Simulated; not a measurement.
Consider a 24-atom cell of (Zr,Si)O2 started in the monoclinic (baddeleyite) structure, site fractions Zr 0.750, Si 0.250, short-range order +0.05 among the nearest mixed sites of the first mixed sublattice (0 is random, a negative value favours unlike neighbours), space group Pc at the end, its cell sheared by up to 3° against the end member's. Its start:

```xyz
24
Lattice="9.7230 0.0000 -1.5210 0.0000 5.1414 0.0000 0.1109 0.0000 5.4715" Properties=species:S:1:pos:R:3 pbc="T T T"
Si     1.3133     2.4080     3.8585
Zr     6.2379     2.3952     2.8905
Zr     3.3763     2.7373     1.1250
Zr     8.5663     2.7293     0.1384
Zr     3.4317     4.9749     3.8608
Zr     8.6217     4.9828     2.8741
Si     1.2578     0.1628     1.1228
Zr     6.1824     0.1756     0.1547
O      0.4527     1.1486     4.4555
O      5.1644     0.9825     3.9597
O      4.5331     4.0805     0.0053
O      9.7269     4.2762    -0.8573
O      4.5885     3.6317     2.7410
O      9.7823     3.4360     1.8785
O      0.3972     1.4221     1.7198
O      5.1090     1.5883     1.2240
O      2.2471     3.3795     4.8568
O      7.3112     3.8250     4.1468
O      2.5120     0.8444     0.2340
O      7.5620     1.2822    -1.1102
O      2.5674     1.7263     2.9697
O      7.6174     1.2886     1.6256
O      2.1916     4.3327     2.1210
O      7.2557     3.8872     1.4110
```

Level of theory: PBE (plane waves to 420 eV, PAW). Scalar-relativistic, without spin–orbit coupling; PBE gaps are too small against experiment. Its k-point mesh 2×4×4, Fermi–Dirac width 0.01 eV.

Question: Predict the alloy's volume, bond lengths and gap.

Answer: 
| Property | Value |
|---|---|
| volume per atom | 11.20 Å³ |
| O–Zr bonds (within 1.22 times the sum of covalent radii) | 2.180 Å on average, from 2.037 to 2.356 (42) |
| O–Si bonds (within 1.22 times the sum of covalent radii) | 1.678 Å on average, from 1.646 to 1.693 (8) |
| check of the structure type | not passed: over a tenth of the atoms count other neighbours than the ideal type within 1.2 times their shortest bond (scaled by covalent radii), so no mixing enthalpy is given |
| PBE gap over the mesh and listed points off it | 3.57 eV |
